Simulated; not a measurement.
# Zn under a change: biaxial strain +3.00 %, plane normal [001], relaxed out of plane

Base system: Zn in the hcp (Mg type) structure (space group P6_3/mmc, No. 194; a = 2.6129 Å, c = 4.7815 Å; relaxed with 0.1 eV smearing). Axes: x lies along a and z along c of the hexagonal cell.

Now apply this change: biaxial strain +3.00 %, plane normal [001], relaxed out of plane (Cartesian); in-plane vectors clamped, the third vector and the atoms free.

Calculations: PBEsol/PAW, spin-orbit coupling left out. Settings: 25×25×12 k-points, 0.1 eV Fermi–Dirac smearing, for the changed cell; 25×25×13 k-points and the same smearing for the base. Zn's axes depend strongly on these settings: with 20×20×10 k-points and 0.05 eV smearing, the unstrained cell relaxes to a = 2.636 Å, c = 4.657 Å. The out-of-plane strain, its ratio and the stress below are therefore rough, not converged elastic data.

```csv
quantity,base,changed,shift
space group,P6_3/mmc (No. 194),P6_3/mmc (No. 194),–
"pressure (mean of the normal stresses, compression positive)",0.0 GPa,-0.9 GPa,-0.9 GPa
band gap,zero,zero,–
out-of-plane strain,–,-5.94 %,–
ratio −ε⊥/ε∥,–,1.98,–
mean in-plane stress (compression positive),–,-1.4 GPa,–
```

Final structure (turned so that z lies along the plane normal):

```
Zn
1.0
    2.69132     0.00000     0.00000
    1.34566     2.33075     0.00000
    0.00000     0.00000     4.49767
Zn
2
Cartesian
  2.69132   1.55383   3.37325
  1.34566   0.77692   1.12442
```

No phonon test of stability was made.
